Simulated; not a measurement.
Consider Mo vacancy in MoN (P-6m2), neutral cell. Level of theory: PBE, PAW (plane waves to 420 eV).

Settings: 54 host sites, the relaxed PBE lattice, a 2×2×2 k-point mesh shifted by half a step along c, smearing 0.10 eV, spin-restricted, no image-charge correction. Energies are static. The host's phase is taken as given; its stability against other phases was not computed. Forms of the defect that were not tried may lie lower.

Barriers: single points on a 4×4×4 k-point mesh shifted by half a step along c at the bands' geometries (they differ from the bands' own by up to 0.10 eV, and are uncertain by about as much).

The step: a nearby Mo atom hops onto the vacant site. Atoms about the jump, Cartesian Å from the middle of the jump, before and after:

| atom | x0 | y0 | z0 | x1 | y1 | z1 |
|---|---|---|---|---|---|---|
| Mo1 | -0.71 | -1.24 | 0.00 | 0.71 | 1.24 | 0.00 |
| N2 | 0.71 | -0.43 | 1.49 | 0.73 | -0.40 | 1.49 |
| N3 | 0.71 | -0.43 | -1.49 | 0.73 | -0.40 | -1.49 |
| N4 | -0.74 | 2.09 | 1.49 | -0.72 | 2.06 | 1.40 |
| N5 | -0.74 | 2.09 | -1.49 | -0.72 | 2.06 | -1.39 |
| Mo6 | -2.15 | 1.25 | 0.00 | -2.16 | 1.24 | 0.00 |
| N7 | -2.15 | -0.40 | 1.40 | -2.18 | -0.40 | 1.49 |
| N8 | -2.15 | -0.40 | -1.39 | -2.18 | -0.40 | -1.49 |
| Mo9 | 2.14 | -1.24 | 0.00 | 2.14 | -1.24 | 0.00 |
| Mo10 | 0.71 | 1.25 | 2.78 | 0.72 | 1.24 | 2.85 |
| Mo11 | 0.71 | 1.25 | -2.78 | 0.72 | 1.24 | -2.85 |
| Mo12 | -0.71 | -1.24 | 2.85 | -0.72 | -1.24 | 2.78 |
| Mo13 | -0.71 | -1.24 | -2.85 | -0.72 | -1.24 | -2.78 |
| N14 | 2.17 | 2.09 | 1.49 | 2.16 | 2.07 | 1.44 |
| N15 | 2.17 | 2.09 | -1.49 | 2.16 | 2.07 | -1.44 |
| N16 | -0.71 | -2.91 | 1.44 | -0.72 | -2.92 | 1.49 |
| N17 | -0.71 | -2.91 | -1.44 | -0.72 | -2.92 | -1.49 |
| Mo18 | -0.72 | 3.73 | 0.00 | -0.72 | 3.73 | 0.00 |
| Mo19 | -2.15 | 1.26 | 2.85 | -2.16 | 1.24 | 2.85 |
| Mo20 | -2.15 | 1.26 | -2.85 | -2.16 | 1.24 | -2.85 |
| Mo21 | -3.60 | -1.24 | 0.00 | -3.59 | -1.24 | 0.00 |
| Mo22 | 3.58 | 1.25 | 0.00 | 3.59 | 1.25 | 0.00 |
| Mo23 | 2.14 | -1.24 | 2.85 | 2.15 | -1.23 | 2.85 |
| Mo24 | 2.14 | -1.24 | -2.85 | 2.15 | -1.23 | -2.85 |

Q: Where do these atoms stand at the saddle point, and how high is it?

A: 
```tsv
atom	x	y	z
Mo1	-0.10	0.18	0.00
N2	0.79	-0.45	1.59
N3	0.79	-0.45	-1.59
N4	-0.75	2.03	1.39
N5	-0.75	2.03	-1.40
Mo6	-2.35	1.35	-0.01
N7	-2.15	-0.37	1.42
N8	-2.16	-0.37	-1.43
Mo9	2.26	-1.31	0.00
Mo10	0.73	1.27	2.82
Mo11	0.73	1.27	-2.82
Mo12	-0.74	-1.26	2.81
Mo13	-0.74	-1.26	-2.82
N14	2.16	2.09	1.49
N15	2.16	2.09	-1.50
N16	-0.72	-2.91	1.49
N17	-0.72	-2.91	-1.49
Mo18	-0.71	3.71	0.00
Mo19	-2.17	1.25	2.85
Mo20	-2.17	1.25	-2.86
Mo21	-3.57	-1.24	0.00
Mo22	3.52	1.23	0.00
Mo23	2.17	-1.26	2.87
Mo24	2.17	-1.26	-2.88
```
It lies 2.57 eV above the start and 2.57 eV above the end. The saddle point's order was not checked, and it lies on a symmetry element of the cell, where a band can be held.
